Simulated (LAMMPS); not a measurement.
Symmetric tilt boundaries about [11-2] in Ni (fcc) at 0 K, each the lowest of many starting structures.

Model: classical force field (static), pair style eam/alloy, file CuNi.eam.alloy, run in LAMMPS.

```csv
rotation (°),energy,Σ,excess volume,plane
63,1.18 J/m²,11,0.27 Å,(714)
78.5,1.23 J/m²,15,0.30 Å,(201)
102,0.939 J/m²,5,0.27 Å,(5-12)
```
